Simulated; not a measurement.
Start of a relaxation of (CdTe)16/(HgSe)2 zinc blende (111) superlattice on HgSe:

```
CELL_PARAMETERS angstrom
      4.42679     0.00000     0.00000
     -2.21340     3.83371     0.00000
      0.00000     0.00000    70.37670
ATOMIC_POSITIONS crystal
  Cd 0.00000 0.00000 0.00000
  Te 0.00000 0.00000 0.04206
  Cd 0.33333 0.66667 0.05608
  Te 0.33333 0.66667 0.09814
  Cd 0.66667 0.33333 0.11216
  Te 0.66667 0.33333 0.15422
  Cd 0.00000 0.00000 0.16824
  Te 0.00000 0.00000 0.21030
  Cd 0.33333 0.66667 0.22432
  Te 0.33333 0.66667 0.26638
  Cd 0.66667 0.33333 0.28040
  Te 0.66667 0.33333 0.32246
  Cd 0.00000 0.00000 0.33648
  Te 0.00000 0.00000 0.37854
  Cd 0.33333 0.66667 0.39257
  Te 0.33333 0.66667 0.43463
  Cd 0.66667 0.33333 0.44865
  Te 0.66667 0.33333 0.49071
  Cd 0.00000 0.00000 0.50473
  Te 0.00000 0.00000 0.54679
  Cd 0.33333 0.66667 0.56081
  Te 0.33333 0.66667 0.60287
  Cd 0.66667 0.33333 0.61689
  Te 0.66667 0.33333 0.65895
  Cd 0.00000 0.00000 0.67297
  Te 0.00000 0.00000 0.71503
  Cd 0.33333 0.66667 0.72905
  Te 0.33333 0.66667 0.77111
  Cd 0.66667 0.33333 0.78513
  Te 0.66667 0.33333 0.82719
  Cd 0.00000 0.00000 0.84121
  Te 0.00000 0.00000 0.88327
  Hg 0.33333 0.66667 0.89670
  Se 0.33333 0.66667 0.93522
  Hg 0.66667 0.33333 0.94806
  Se 0.66667 0.33333 0.98657
```

Method: PBE (plane waves to 420 eV, PAW). No spin–orbit coupling. Its k-point mesh 9×9×1, Fermi–Dirac width 0.01 eV.

Held fixed: cell quantities a, b, angles; free forces relaxed under 0.02 eV/Å.

Q: What does it relax into, and how much energy is released?

A: The energy falls by 0.765 eV, and the end has space group P3m1, which the start had and the run cannot lower.

```
CELL_PARAMETERS angstrom
      4.42679     0.00000     0.00000
     -2.21340     3.83371     0.00000
      0.00000     0.00000    71.00941
ATOMIC_POSITIONS crystal
  Cd 0.00000 0.00000 0.00002
  Te 0.00000 0.00000 0.04031
  Cd 0.33333 0.66667 0.05650
  Te 0.33333 0.66667 0.09648
  Cd 0.66667 0.33333 0.11265
  Te 0.66667 0.33333 0.15261
  Cd 0.00000 0.00000 0.16881
  Te 0.00000 0.00000 0.20876
  Cd 0.33333 0.66667 0.22497
  Te 0.33333 0.66667 0.26491
  Cd 0.66667 0.33333 0.28113
  Te 0.66667 0.33333 0.32107
  Cd 0.00000 0.00000 0.33728
  Te 0.00000 0.00000 0.37721
  Cd 0.33333 0.66667 0.39342
  Te 0.33333 0.66667 0.43336
  Cd 0.66667 0.33333 0.44957
  Te 0.66667 0.33333 0.48950
  Cd 0.00000 0.00000 0.50570
  Te 0.00000 0.00000 0.54563
  Cd 0.33333 0.66667 0.56184
  Te 0.33333 0.66667 0.60177
  Cd 0.66667 0.33333 0.61797
  Te 0.66667 0.33333 0.65790
  Cd 0.00000 0.00000 0.67411
  Te 0.00000 0.00000 0.71404
  Cd 0.33333 0.66667 0.73025
  Te 0.33333 0.66667 0.77018
  Cd 0.66667 0.33333 0.78638
  Te 0.66667 0.33333 0.82632
  Cd 0.00000 0.00000 0.84258
  Te 0.00000 0.00000 0.88252
  Hg 0.33333 0.66667 0.89912
  Se 0.33333 0.66667 0.93675
  Hg 0.66667 0.33333 0.94957
  Se 0.66667 0.33333 0.98773
```
